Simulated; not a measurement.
# HgTe, thickness series

Take HgTe in the zinc blende structure (space group F-43m, No. 216) as the base.

```
CELL_PARAMETERS angstrom
      0.00000     3.28640     3.28640
      3.28640     0.00000     3.28640
      3.28640     3.28640     0.00000
ATOMIC_POSITIONS crystal
  Te 0.75000 0.75000 0.75000
  Hg 0.00000 0.00000 0.00000
```

Cartesian axes are those of the cell as printed.

Free-standing slabs (2 atom(s) a layer) normal to [110] with 15 Å of vacuum; in-plane cell held at bulk, atoms relaxed. The relaxation is large (atoms move by up to 0.78 Å in the 4-layer slab), so the gaps reflect rebuilt layers as well as thickness.

Computed with Kohn–Sham DFT with the r2SCAN functional, run with PAW and 500 eV plane waves, no spin-orbit coupling.

| variant | band gap | thickness between the outermost nuclei | gap character |
|---|---|---|---|
| base | zero | – | – |
| 1 layer | 1.48 eV | – | direct at U |
| 2 layers | 1.55 eV | 2.82 Å | direct at Γ |
| 3 layers | 1.00 eV | 5.01 Å | direct at Γ |
| 4 layers | 0.98 eV | 7.52 Å | direct at Γ |
| 5 layers | 0.62 eV | 9.70 Å | direct at Γ |
| 6 layers | 0.61 eV | 12.11 Å | direct at Γ |

With Hg and Te present, leaving out spin-orbit coupling can change the band edges. Whether these cells are dynamically stable was not tested. All final runs are without spin polarisation. The zero or small gap of HgTe can change with the level of theory. k-point labels follow each cell's own Brillouin zone.
